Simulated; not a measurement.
Consider Ta in the bcc (W type) structure (space group Im-3m, No. 229; a = 3.321 Å; relaxed with 0.1 eV smearing). Axes: x, y, z lie along the cube axes.

Method: plane-wave PAW DFT at the PBE level (unnamed code 420 eV), without spin-orbit coupling, earlier PAW set.

One thing is altered: the cell is compressed by 1.32 % along x with no lateral relaxation; the atoms relax in the strained cell.

Problem. What does the calculation give for the stress after the change?

Solution. The stress (xx, yy, zz, yz, xz, xy; compression positive) is (3.6, 2.2, 2.2, 0.0, 0.0, 0.0) GPa.

Problem. Estimate the effect on the energy relative to the base.

Solution. The energy rises by 2.7 meV/atom.

Stability against distortions was not tested. All final runs are without spin polarisation.
